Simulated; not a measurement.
Consider CdTe in the zinc blende structure (space group F-43m, No. 216; a = 6.489 Å).

Method: PBEsol, without spin-orbit coupling.

For the base:

| Property | Value |
|---|---|
| Lattice parameter a | 6.489 Å |

The change: full substitution Cd → Zn, then cell and atoms are relaxed.

What does the calculation give for the lattice parameter a after the change?

The lattice parameter a drops by 0.423 Å to 6.066 Å.

Whether these cells are dynamically stable was not tested.
